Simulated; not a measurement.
Levels about the gap of amorphous Hf₁₈O₃₉La₂ (59 atoms in a cell of 781 Å³, 8.75 g/cm³; zone centre alone, so wide bands show as single levels with stretches between that a denser mesh fills), at the geometry that PBE relaxed, where it gives 2.3 GPa on a denser mesh. The participation number counts the atoms over which a state spreads; weights are charges in smoothed Voronoi cells. The levels come from a single point, so bond lengths are those of that geometry. Method of the levels: PBE, scalar-relativistic without spin-orbit coupling. Sampling: the zone centre alone; Fermi-Dirac width 0.02 eV; no spin polarisation. At PBE the levels at the filled edge of the gap are localised (band-tail or defect states).

Preparation: random packing, a CHGNet melt and quench, and a DFT relaxation. O atoms were pushed apart under 1.9 Å during the dynamics, to hinder bonds among them. The hot cell started wider than the set density and was brought back towards it in steps. It is the lowest in DFT energy of 2 quenches. It is a model cell: composition and starting density were chosen by hand, and all elements were melted together. No dispersion term was used. Its density started from a set value of 8.75 and ended at 8.75 g/cm³. The simulated quench (nominally 300 K/ps over its main leg) is rapid and tends to freeze in more defects than a deposited or slowly cooled glass has. A cell of this size samples the disorder only roughly. The volume was held where the preparation left it and the shape relaxed, at a PBE pressure of 2.3 GPa. Stress components on the final sampling reach 2.3 GPa.

```csv
"E - E(highest filled), eV",filling,participation number,largest on,weight O,weight La,weight Hf
-0.34,filled,18.6,"O, 2 neighbours",0.94,0.01,0.06
-0.32,filled,20.1,"O, 3 neighbours",0.93,0.01,0.05
-0.27,filled,16.5,"O, 3 neighbours",0.94,0.01,0.06
-0.23,filled,19.9,"O, 3 neighbours",0.95,0.01,0.05
-0.15,filled,19.9,"O, 3 neighbours",0.94,0.00,0.05
-0.10,filled,12.0,"O, 4 neighbours",0.94,0.00,0.06
0.00,filled,10.5,"O, 2 neighbours",0.95,0.00,0.05
3.99,empty,16.3,"La, 6 neighbours",0.35,0.17,0.48
4.06,empty,1.5,"La, 6 neighbours",0.11,0.82,0.08
4.11,empty,1.2,"La, 6 neighbours",0.06,0.91,0.04
4.16,empty,2.3,"La, 6 neighbours",0.16,0.67,0.17
4.22,empty,1.6,"La, 6 neighbours",0.11,0.81,0.08
4.24,empty,1.2,"La, 6 neighbours",0.05,0.91,0.03
4.29,empty,1.8,"La, 6 neighbours",0.12,0.75,0.13
```

Most localised among these is the empty level at +4.24 eV, on a La atom, which has 6 neighbours (O 2.42 Å, O 2.47 Å, O 2.48 Å, O 2.56 Å, O 2.59 Å, O 2.70 Å).
